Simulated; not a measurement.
This input is the reference run, HgSe in the zinc blende structure (space group F-43m, No. 216), computed with DFT with PBEsol, PAW potentials and a 420 eV plane-wave cutoff, without spin-orbit coupling, earlier PAW set:

Input:
```yaml
crystal:
  lattice:
    - [0, 3.0665988427, 3.0665988427]
    - [3.0665988427, 0, 3.0665988427]
    - [3.0665988427, 3.0665988427, 0]
  atoms:
    - { symbol: Se, position: [0.25, 0.25, 0.25] }
    - { symbol: Hg, position: [0, 0, 0] }
basis: { ecutwfc: 420, ecutrho_ratio: 4, xc_grid: 2, fft_grid_basis: typed }
kpoints: { mp_grid: { grid: [9, 9, 9] } }
hamiltonian:
  xc: pbesol
  dispersion: none
  pseudopotentials: { paw: { folder: ./paw }, kind: paw }
scf: { occupations: { method: fermi_dirac, width: 0.05 }, convergence: { dr2_threshold: 0.0000000002 } }
output: { forces: true, stress: true }
checkpoint: { write: state.ck, write_every: 1000 }
```

Q: Write the input for this change: the cell is compressed by 0.27 % along y with no lateral relaxation, atoms relaxed at fixed cell.

A: 
Input:
```yaml
crystal:
  lattice:
    - [0, 3.0583190258, 3.0665988427]
    - [3.0665988427, 0, 3.0665988427]
    - [3.0665988427, 3.0583190258, 0]
  atoms:
    - { symbol: Se, position: [0.25, 0.25, 0.25] }
    - { symbol: Hg, position: [0, 0, 0] }
basis: { ecutwfc: 420, ecutrho_ratio: 4, xc_grid: 2, fft_grid_basis: typed }
kpoints: { mp_grid: { grid: [9, 9, 9] } }
hamiltonian:
  xc: pbesol
  dispersion: none
  pseudopotentials: { paw: { folder: ./paw }, kind: paw }
scf: { occupations: { method: fermi_dirac, width: 0.05 }, convergence: { dr2_threshold: 0.0000000002 } }
relax: { f_tol: 0.005, max_steps: 50 }
output: { forces: true, stress: true }
checkpoint: { write: state.ck, write_every: 1000 }
```
This is the input that was run.

The cells carry an imposed strain or load. Whether these cells are dynamically stable was not tested. All final runs are without spin polarisation.
